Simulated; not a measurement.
## Li on the 1x1 (101) surface of anatase TiO2 (cut with top plane O), one in a 1x1 cell, started at the site 'bridge O-O-O (span 3.8 Å)'

Host crystal: anatase TiO2, with a band gap (PBE, scalar-relativistic without spin-orbit coupling).

Calculation: PBE (plane waves to 420 eV, PAW).

Model: 19-atom slab, 9.4 Å thick at the start under the adsorbate (thin: gaps and levels are the slab's own), 6x4x1 mesh, Fermi-Dirac 0.01 eV, dipole correction, 7 atoms held, the rest relaxed; held to the part of the start's symmetry that mesh and held atoms allow; spin-polarised, ending with about 0.3 μB a cell, a value that depends on the mesh; orders that need a larger cell were not tried, no spin-orbit, no U, no dispersion correction. The slab shows no gap over 0.04 eV on its mesh. At the end it is bonded to 3 O + 4 Ti. In PBE it is, or lies within 0.03 eV of, the lowest of the starts that converged.

```json
{
 "adsorption energy against an atom of bcc Li": "-1.42 eV",
 "work_function_of_the_top_face": "2.39 eV",
 "change_of_the_step_from_the_bottom_to_the_top_vacuum_level_against_the_clean_slab": "-2.41 eV",
 "energy_released_by_relaxation": "1.01 eV",
 "height of the binding atom over the mean of the host atoms within 0.3 Å of the top one": "0.170 Å",
 "nearest_host_atoms_of_the_binding_atom": "O at 1.91 Å, O at 2.01 Å, O at 2.28 Å",
 "largest_move_of_a_host_atom": "0.37 Å",
 "cost": "roughly 27 core-minutes"
}
```

A negative adsorption energy means that the adsorbate is more stable on the surface than in its reference.
